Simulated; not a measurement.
A periodic model of amorphous Si30N41 on silicon (001): Atoms 1 to 32 are the crystal's; the lateral cell is the crystal's, and c was relaxed.

```
N41Si62
1.0
    7.73575     0.00000     0.00000
    0.00000     7.73575     0.00000
    0.00000     0.00000    25.44488
Si N
62 41
Direct
  0.98393   0.92509   0.94825
  0.25582   0.56984   0.00514
  0.74793   0.90179   0.02592
  0.80252   0.50328   0.01056
  0.08488   0.00112   0.07341
  0.03455   0.52410   0.06998
  0.40011   0.01224   0.06259
  0.51545   0.48037   0.05532
  0.99942   0.25878   0.11669
  0.98945   0.76238   0.12483
  0.48522   0.25050   0.11753
  0.47816   0.74308   0.11035
  0.24033   0.25011   0.17345
  0.24239   0.74056   0.17461
  0.73853   0.25584   0.16791
  0.72018   0.75868   0.16929
  0.24930   0.99607   0.22727
  0.20952   0.49216   0.22691
  0.73483   0.01087   0.22146
  0.70878   0.50537   0.22351
  0.98298   0.01431   0.27516
  0.95403   0.49524   0.27824
  0.50222   0.01789   0.28056
  0.45438   0.48139   0.27864
  0.96290   0.24671   0.33588
  0.97132   0.75933   0.32390
  0.46098   0.25453   0.33670
  0.39155   0.68114   0.34351
  0.21244   0.24682   0.39139
  0.26145   0.82350   0.42339
  0.70391   0.23264   0.39129
  0.63247   0.84157   0.38847
  0.25913   0.93441   0.87472
  0.64012   0.90772   0.76536
  0.71500   0.91620   0.64747
  0.36563   0.44505   0.72258
  0.22147   0.41353   0.62260
  0.07255   0.62109   0.86107
  0.61589   0.05647   0.90991
  0.07247   0.29753   0.92534
  0.83595   0.32312   0.65469
  0.99787   0.62730   0.41551
  0.68006   0.36259   0.91304
  0.72769   0.20007   0.79946
  0.29384   0.10912   0.76595
  0.33929   0.06788   0.56914
  0.96509   0.90939   0.55756
  0.76416   0.68640   0.93812
  0.06745   0.08991   0.47928
  0.92977   0.45348   0.76726
  0.73303   0.62069   0.57945
  0.02791   0.89453   0.77661
  0.09135   0.58196   0.52014
  0.20050   0.36664   0.79706
  0.97467   0.36675   0.46107
  0.35316   0.72212   0.61865
  0.58517   0.24135   0.59385
  0.49003   0.70517   0.85648
  0.39199   0.24865   0.99760
  0.62470   0.59880   0.73021
  0.68375   0.10814   0.48443
  0.10903   0.02971   0.65648
  0.72828   0.41212   0.59671
  0.58901   0.76377   0.60407
  0.83309   0.00275   0.78349
  0.29879   0.93894   0.62510
  0.58061   0.70947   0.79317
  0.81887   0.47672   0.70584
  0.90723   0.68928   0.54802
  0.98583   0.66917   0.79634
  0.53273   0.85095   0.32607
  0.52396   0.09542   0.77197
  0.68735   0.14271   0.64728
  0.96905   0.95822   0.01496
  0.66348   0.81072   0.70432
  0.05372   0.26505   0.64213
  0.53457   0.22613   0.94612
  0.12811   0.71658   0.46594
  0.86622   0.36668   0.95239
  0.14094   0.98870   0.72146
  0.16398   0.71789   0.36402
  0.20437   0.03835   0.42648
  0.21625   0.35999   0.97316
  0.12346   0.06302   0.91756
  0.08613   0.39841   0.86384
  0.74187   0.91716   0.94919
  0.23523   0.58522   0.57284
  0.19318   0.97695   0.81348
  0.36729   0.26832   0.59949
  0.71682   0.20353   0.86718
  0.45765   0.71806   0.41165
  0.29848   0.56931   0.66684
  0.62207   0.57520   0.89716
  0.27154   0.70477   0.87191
  0.16238   0.00519   0.53578
  0.96804   0.72792   0.91284
  0.93407   0.91916   0.62547
  0.86841   0.01274   0.50582
  0.48231   0.92338   0.87914
  0.83851   0.74791   0.38201
  0.74704   0.31222   0.45688
  0.54461   0.10257   0.53883
  0.63685   0.03302   0.42153
```

Calculation: PBE, scalar-relativistic without spin-orbit coupling (plane waves to 420 eV, PAW).

The film was packed at random, melted and quenched on the CHGNet potential while the crystal's atoms were held, annealed with the faces free, and all was then relaxed with DFT. N atoms were pushed apart under 1.9 Å during the dynamics, to hinder bonds among them. The hot cell started wider than the set density and was brought back towards it in steps. It is the lowest in DFT energy of 4 quenches. It is a model cell: composition and starting density were chosen by hand. No dispersion term was used.

Neighbours within Si-Si 2.60 Å, Si-N 2.10 Å, N-N 1.70 Å count as bonded. Two cations that share two anions don't count as bonded, nor two that share one unless they lie closer than Si-Si 2.38 Å.

Q: Which bonds join crystal and film, and how many per nm² of interface (two interfaces a cell)?

A: Si-N: 26 (21.7 per nm²), Si-Si: 3 (2.5 per nm²).

Q: Give the coordination and bond lengths of the film's atoms.

A: 
The mean coordination of Si by anions comes out as 3.30 (3 with 1, 2 with 2, 8 with 3, 17 with 4); 17 close contacts or bonds to cations besides, the mean coordination of N is 3.05 (39 with 3, 2 with 4) and the mean Si-N bond is 1.770 Å (spread 0.060 Å). The mean Si-Si bond comes out as 2.354 Å (spread 0.064 Å), the bond angle at Si is mean 109.5°, spread 15.0° and the bond angle at N comes out as mean 116.9°, spread 19.4°.
